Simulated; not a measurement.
Data:

```xyz
2
Lattice="0.0000 2.2660 2.2660 2.2660 0.0000 2.2660 2.2660 2.2660 0.0000" Properties=species:S:1:pos:R:3 pbc="T T T"
P      3.3990     3.3990     3.3990
B      0.0000     0.0000     0.0000
```

No spin polarisation.

All numbers come from plane-wave PAW DFT at the PBE level (unnamed code 420 eV), scalar-relativistic without spin-orbit coupling. Γ-centred 12×12×12 mesh, Fermi–Dirac width 0.05 eV.

Question: Predict the band gap, gap character, hole mass and width of the top valence band.

Answer: The band gap is 1.23 eV and the gap character is indirect, Γ → Γ–X (83 % along). The hole mass (degenerate bands, along [100]) is 0.26, 0.26, 0.34 mₑ and the width of the top valence band comes out as 5.49 eV.

Masses are band curvatures over ±0.01 Å⁻¹ around the edge. Relaxations can't break the symmetry they start with, and stability was not tested.
